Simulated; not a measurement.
# Pressure series in SnO

Start from SnO (space group Cmce, No. 64; a layered orthorhombic polymorph, not the common tetragonal litharge form).

```
CELL_PARAMETERS angstrom
      2.25447    -2.58128     0.00000
      2.25447     2.58128     0.00000
      0.00000     0.00000    12.14426
ATOMIC_POSITIONS crystal
  Sn 0.07038 0.92962 0.00045
  Sn 0.92962 0.07038 0.50045
  Sn 0.43025 0.56975 0.22877
  Sn 0.56975 0.43025 0.72877
  O  0.47130 0.52870 0.05378
  O  0.52870 0.47130 0.55378
  O  0.02937 0.97063 0.17546
  O  0.97063 0.02937 0.67546
```

Cell and atoms are relaxed at each pressure.

Levels (PAW): r2SCAN+rVV10 (500 eV, no spin-orbit coupling); HSE06 (420 eV, without spin-orbit coupling).

Band gaps by level, all at the geometries relaxed with r2SCAN+rVV10:

| case | r2SCAN+rVV10 | HSE06 |
|---|---|---|
| base | 1.64 eV | 2.10 eV |
| pressure −1 GPa | 1.82 eV | 2.30 eV |
| pressure 0.3 GPa | 1.60 eV | ___ |
| pressure 0.7 GPa | 1.55 eV | 1.99 eV |
| pressure 1.5 GPa | 1.47 eV | 1.90 eV |
| pressure 3 GPa | 1.37 eV | 1.77 eV |
| pressure 5 GPa | 1.27 eV | ___ |
| pressure 7.5 GPa | 1.19 eV | 1.50 eV |

Problem. What belongs in the blanks?

Solution. 
- pressure 0.3 GPa, HSE06: 2.05 eV
- pressure 5 GPa, HSE06: 1.65 eV

Single points use the geometry relaxed with r2SCAN+rVV10. HSE06 gaps are upper bounds (no full band path). Load acts through the strain it causes; cell and atoms are relaxed under it. Stability against distortions was not tested. Competing high-pressure phases were not computed.
